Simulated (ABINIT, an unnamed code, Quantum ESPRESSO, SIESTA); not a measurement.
# One structure in several programs: Mg₂Zn (Cmcm, 6 atoms in the cell)

Self-consistent single point.

```
CELL_PARAMETERS angstrom
      4.75342    -2.51125     0.00000
      4.75342     2.51125     0.00000
      0.00000     0.00000     4.73874
ATOMIC_POSITIONS crystal
  Mg 0.35113 0.95921 0.75000
  Mg 0.64887 0.04079 0.25000
  Mg 0.95921 0.35113 0.25000
  Mg 0.04079 0.64887 0.75000
  Zn 0.67546 0.32454 0.75000
  Zn 0.32454 0.67546 0.25000
```

Shared settings, as the unnamed code writes them: kpoints.mp_grid.grid = 3 3 3; scf.occupations.method = gaussian; scf.occupations.width = 0.272 eV. Potentials and cutoffs stand in the table.

| code | model | pressure (GPa) | largest force (eV/Å) | cutoff |
|---|---|---|---|---|
| SIESTA | GGA PBEsol, numerical atomic orbitals DZP, PseudoDojo PBEsol standard norm-conserving potentials (rewritten from UPF to PSML) | -0.56 | 0.253 | grid 300 Ry |
| Quantum ESPRESSO | PBEsol, GBRV 1.5 ultrasoft (PBESOL) pseudopotentials | 0.03 | 0.183 | 50 Ry |
| unnamed code | PBEsol, PAW files made with PBE | 0.26 | 0.184 | default |
| ABINIT | PBEsol, PAW (JTH v2.0 PBE PAW, files made for PBE) | 0.23 | 0.184 | 60 Ry |

Size of the force on each atom (eV/Å): Sizes of forces hide their directions.

| code | Mg1 | Mg2 | Mg3 | Mg4 | Zn5 | Zn6 |
|---|---|---|---|---|---|---|
| SIESTA | 0.170 | 0.170 | 0.170 | 0.170 | 0.253 | 0.253 |
| Quantum ESPRESSO | 0.183 | 0.183 | 0.183 | 0.183 | 0.064 | 0.064 |
| unnamed code | 0.184 | 0.184 | 0.184 | 0.184 | 0.066 | 0.066 |
| ABINIT | 0.184 | 0.184 | 0.184 | 0.184 | 0.067 | 0.067 |

The spread over the programs that give each value: pressure within 0.82 GPa; largest force within 0.070 eV/Å.

SIESTA uses small atom-centred bases, whose incompleteness enters pressures, forces and empty levels differently from a plane-wave cutoff. The unnamed code's pressure is given at a fixed set of plane waves, as the other plane-wave codes print theirs; with its correction for the finite basis it is 0.29 GPa. In the force vectors, SIESTA (by 0.186) lies more than 0.08 eV/Å from the median of the plane-wave programs.

The 3 3 3 mesh is too coarse for this metal's forces and pressure, so agreement between programs here doesn't mean converged values: in the unnamed code, the x component of the force on each Mg atom has a size of 0.183 eV/Å on 3 3 3 but only 0.036 eV/Å on 5 5 5. On the base mesh (5 5 5) the same programs gave: the unnamed code pressure 0.04 GPa; Quantum ESPRESSO pressure -0.18 GPa; ABINIT pressure 0.01 GPa; SIESTA pressure -0.87 GPa.

The starting cell comes from a database of computed structures (which also holds hypothetical and non-ambient phases and stackings), without a prior relaxation at this level.

Left out of this page: CP2K (on another mesh); Elk (not drawn, or without a comparable value).

Keys are those of the unnamed code.
